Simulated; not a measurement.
Starting geometry of a relaxation of a model of amorphous Si24O49Na2, as a machine-learned potential (CHGNet) left it. It is a model cell: composition and starting density were chosen by hand, and all elements were melted together.

```yaml
crystal:
  lattice:
    - [10.41437, 0.00000, 0.00000]
    - [0.00000, 10.41437, 0.00000]
    - [0.00000, 0.00000, 10.41437]
  atoms:
    - { symbol: Si, position: [0.26517, 0.03352, 0.71406] }
    - { symbol: Si, position: [0.73373, 0.19579, 0.37263] }
    - { symbol: Si, position: [0.61513, 0.03675, 0.14666] }
    - { symbol: Si, position: [0.87489, 0.92719, 0.07417] }
    - { symbol: Si, position: [0.02908, 0.69541, 0.98648] }
    - { symbol: Si, position: [0.76139, 0.97536, 0.57804] }
    - { symbol: Si, position: [0.51894, 0.57401, 0.67243] }
    - { symbol: Si, position: [0.18519, 0.80846, 0.19954] }
    - { symbol: Si, position: [0.00388, 0.32766, 0.39385] }
    - { symbol: Si, position: [0.09300, 0.26674, 0.68900] }
    - { symbol: Si, position: [0.51995, 0.37904, 0.42926] }
    - { symbol: Si, position: [0.49144, 0.43872, 0.92757] }
    - { symbol: Si, position: [0.03523, 0.02072, 0.30667] }
    - { symbol: Si, position: [0.43878, 0.15001, 0.92173] }
    - { symbol: Si, position: [0.02500, 0.50826, 0.84715] }
    - { symbol: Si, position: [0.04083, 0.87530, 0.57711] }
    - { symbol: Si, position: [0.69873, 0.18421, 0.78292] }
    - { symbol: Si, position: [0.47795, 0.85473, 0.57919] }
    - { symbol: Si, position: [0.08392, 0.62028, 0.42810] }
    - { symbol: Si, position: [0.94268, 0.16663, 0.92577] }
    - { symbol: Si, position: [0.48267, 0.54377, 0.20711] }
    - { symbol: Si, position: [0.26464, 0.43844, 0.36254] }
    - { symbol: Si, position: [0.73120, 0.44954, 0.78253] }
    - { symbol: Si, position: [0.46664, 0.81464, 0.28630] }
    - { symbol: O, position: [0.03378, 0.30081, 0.54902] }
    - { symbol: O, position: [0.87939, 0.47440, 0.80924] }
    - { symbol: O, position: [0.15586, 0.96113, 0.22192] }
    - { symbol: O, position: [0.06155, 0.72276, 0.54530] }
    - { symbol: O, position: [0.14048, 0.36462, 0.30570] }
    - { symbol: O, position: [0.02266, 0.53337, 0.01145] }
    - { symbol: O, position: [0.44114, 0.50379, 0.79273] }
    - { symbol: O, position: [0.05118, 0.66630, 0.82996] }
    - { symbol: O, position: [0.84260, 0.30979, 0.35839] }
    - { symbol: O, position: [0.88705, 0.88815, 0.60952] }
    - { symbol: O, position: [0.02677, 0.17246, 0.32403] }
    - { symbol: O, position: [0.67094, 0.57629, 0.71417] }
    - { symbol: O, position: [0.56681, 0.43798, 0.28853] }
    - { symbol: O, position: [0.40692, 0.30554, 0.95541] }
    - { symbol: O, position: [0.95421, 0.01463, 0.97120] }
    - { symbol: O, position: [0.33150, 0.51243, 0.23925] }
    - { symbol: O, position: [0.77824, 0.06710, 0.45082] }
    - { symbol: O, position: [0.49931, 0.08834, 0.05264] }
    - { symbol: O, position: [0.22258, 0.54892, 0.46438] }
    - { symbol: O, position: [0.22393, 0.17950, 0.66633] }
    - { symbol: O, position: [0.15129, 0.76280, 0.05295] }
    - { symbol: O, position: [0.54274, 0.68056, 0.25444] }
    - { symbol: O, position: [0.06020, 0.95899, 0.44787] }
    - { symbol: O, position: [0.46429, 0.71877, 0.65771] }
    - { symbol: O, position: [0.99719, 0.17918, 0.77649] }
    - { symbol: O, position: [0.14262, 0.93423, 0.68727] }
    - { symbol: O, position: [0.55123, 0.93920, 0.25006] }
    - { symbol: O, position: [0.61068, 0.25538, 0.45254] }
    - { symbol: O, position: [0.48289, 0.53339, 0.05120] }
    - { symbol: O, position: [0.74764, 0.06419, 0.70274] }
    - { symbol: O, position: [0.90098, 0.77546, 0.03147] }
    - { symbol: O, position: [0.51762, 0.49007, 0.54016] }
    - { symbol: O, position: [0.00393, 0.26594, 0.02162] }
    - { symbol: O, position: [0.33966, 0.79969, 0.19989] }
    - { symbol: O, position: [0.91315, 0.95709, 0.22441] }
    - { symbol: O, position: [0.39001, 0.96832, 0.64252] }
    - { symbol: O, position: [0.97967, 0.50388, 0.40650] }
    - { symbol: O, position: [0.68358, 0.15482, 0.22697] }
    - { symbol: O, position: [0.31750, 0.06518, 0.86452] }
    - { symbol: O, position: [0.71520, 0.31764, 0.69957] }
    - { symbol: O, position: [0.54724, 0.16023, 0.81084] }
    - { symbol: O, position: [0.72045, 0.95571, 0.06341] }
    - { symbol: O, position: [0.78404, 0.19286, 0.91387] }
    - { symbol: O, position: [0.11040, 0.70942, 0.29730] }
    - { symbol: O, position: [0.62967, 0.89102, 0.56770] }
    - { symbol: O, position: [0.11839, 0.40344, 0.77528] }
    - { symbol: O, position: [0.36919, 0.33527, 0.41733] }
    - { symbol: O, position: [0.64830, 0.42029, 0.91542] }
    - { symbol: O, position: [0.42437, 0.82658, 0.43535] }
    - { symbol: Na, position: [0.85861, 0.38444, 0.12615] }
    - { symbol: Na, position: [0.18405, 0.34400, 0.08813] }
```

The numbers are results of PBE, scalar-relativistic without spin-orbit coupling (plane waves to 420 eV, PAW), not measurements. Sampling: the zone centre alone; Fermi-Dirac width 0.02 eV; no spin polarisation. The cell may change its volume, not its shape.

Neighbours within Si-Si 2.60 Å, Si-O 1.96 Å, Si-Na 3.05 Å, O-O 1.58 Å, O-Na 2.78 Å, Na-Na 3.65 Å count as bonded. Two cations that share two anions don't count as bonded, nor two that share one unless they lie closer than Si-Si 2.38 Å, Si-Na 2.96 Å, Na-Na 3.55 Å.

Task: What does the relaxation do?

Result: The energy falls by 3 meV/atom in 14 steps, and the largest force component goes from 0.29 to 0.017 eV/Å. The run converged. The volume changes by -3.1 %, to 1094.8 Å³ (the energy change holds a step of up to some meV/atom where a fresh plane-wave basis is taken at the new cell). Stress components of up to 1.7 GPa stay. Mean coordination at one set of cut-offs (metal atoms count anions alone where O, N, F or Cl are present): Si 4.04 to 4.04, O 2.12 to 2.16, Na 3.50 to 4.50.

Task: Which 12 atoms move most, and how (Å, apart from the cell's own change and a common shift)?

Result: 
```json
[
 {"atom": "Na74", "dx": "-0.48", "dy": "-0.35", "dz": "-0.15"},
 {"atom": "O30", "dx": "0.28", "dy": "0.02", "dz": "-0.01"},
 {"atom": "O26", "dx": "0.01", "dy": "-0.07", "dz": "0.22"},
 {"atom": "O45", "dx": "0.03", "dy": "0.15", "dz": "-0.08"},
 {"atom": "O56", "dx": "0.11", "dy": "0.07", "dz": "-0.07"},
 {"atom": "O69", "dx": "0.00", "dy": "-0.05", "dz": "-0.12"},
 {"atom": "O51", "dx": "0.03", "dy": "0.06", "dz": "0.11"},
 {"atom": "O54", "dx": "-0.11", "dy": "-0.05", "dz": "0.00"},
 {"atom": "O58", "dx": "0.06", "dy": "0.05", "dz": "-0.09"},
 {"atom": "O53", "dx": "-0.05", "dy": "0.10", "dz": "-0.05"},
 {"atom": "O38", "dx": "-0.07", "dy": "0.02", "dz": "0.09"},
 {"atom": "O27", "dx": "0.06", "dy": "0.09", "dz": "0.02"}
]
```
